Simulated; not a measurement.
A calculation on ZnSe (F-43m, No. 216; start COD 1538613) returned lattice constant a 5.634 Å, bulk modulus 65.3 GPa, cohesive energy 2.97 eV/atom.

Task: Which level of theory produced these numbers?
A. PBE
B. PBEsol
C. r²SCAN
D. LDA

Result: B, PBEsol

The others give: LDA 5.567 Å, 71.9 GPa, 3.37 eV/atom; PBE 5.732 Å, 56.9 GPa, 2.58 eV/atom; r²SCAN 5.666 Å, 65.3 GPa, 2.85 eV/atom.

Unless a cell is named, each level is at its own relaxed cell (LDA 21.57, PBE 23.55, PBEsol 22.35, r²SCAN 22.74 Å³/atom).

Caveats: the bulk modulus is −V dP/dV from two relaxed cells at ±2 % in volume (LDA, PBE, r²SCAN, PBEsol); the relaxation could not lower the start's symmetry, so the cell can be a saddle point above a distorted one (LDA, PBE, r²SCAN, PBEsol). The program's density-functional and Hartree–Fock values are scalar-relativistic unless marked +SOC, with PAW data made under PBE.
